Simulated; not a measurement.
The reference is Pb in the fcc (Cu type) structure (space group Fm-3m, No. 225; a = 5.0339 Å).

It is then changed as follows: an isotropic linear strain of −2.95 %, atoms relaxed at fixed cell.

Levels (PAW): PBE (420 eV, no SOC); PBE+SOC (420 eV, spin-orbit coupling included).

The geometry is relaxed with PBE.

```
Property       Result
------------  -------
PBE pressure  4.6 GPa
```

Question: What does PBE+SOC give at this geometry for the pressure?

Answer: The pressure falls by 0.2 GPa, from 4.6 GPa to 4.4 GPa.

Single points use the geometry relaxed with PBE. Differences between runs with and without spin-orbit coupling are approximate. No phonon test of stability was made.
